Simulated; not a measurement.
# InP under a change: biaxial strain +0.83 %, plane normal [111], relaxed out of plane

The parent structure is InP in the zinc blende structure (space group F-43m, No. 216; a = 5.878 Å). Axes: x, y, z lie along the cube axes.

Now apply this change: tensile biaxial strain of 0.83 % in the plane normal to [111], as in epitaxy on a mismatched substrate; the out-of-plane cell vector and the atoms relax.

Level of theory: plane-wave PAW DFT at the PBEsol level (unnamed code 420 eV), no spin-orbit coupling. Γ-centred 10×10×10 mesh, Fermi–Dirac width 0.05 eV.

The volume per atom increases by 0.295 Å³ (25.39 Å³ → 25.69 Å³) and the space group changes from F-43m (No. 216) to R3m (No. 160). The shortest interatomic distance rises by 0.005 bohr, from 4.810 bohr to 4.815 bohr and the energy grows by 1.5 meV/atom. The pressure (mean of the normal stresses, compression positive) goes from zero to -7.5 kbar and the band gap decreases by 0.12 eV (0.57 eV → 0.45 eV). The gap character stays direct at Γ and the valence-band top at Γ (three highest levels, from the VBM) changes from 0.00, 0.00, 0.00 eV to 0.00, -0.08, -0.08 eV. The valley order (the lowest conduction-band minima on the path, energy above the VBM, named in the base's zone) changes from Γ 0.57 eV; L along ⟨111⟩ 1.38 eV; X along ⟨100⟩ 1.65 eV to Γ 0.45 eV; L along [111] 1.19 eV; L along [1-1-1] 1.34 eV; X along [001] 1.61 eV and the out-of-plane strain amounts to -0.50 %. The ratio −ε⊥/ε∥ amounts to 0.60 and the mean in-plane stress (compression positive) amounts to -1.1 GPa.

Final structure (turned so that z lies along the plane normal):

```xyz
2
Lattice="4.1912 0.0000 0.0000 2.0956 3.6297 0.0000 2.0956 -1.2099 3.3770" Properties=species:S:1:pos:R:3 pbc="T T T"
In     0.0000     0.0000    -0.0076
P      4.1912     0.0000     2.5403
```

No phonon test of stability was made. k-point labels follow each cell's own Brillouin zone.
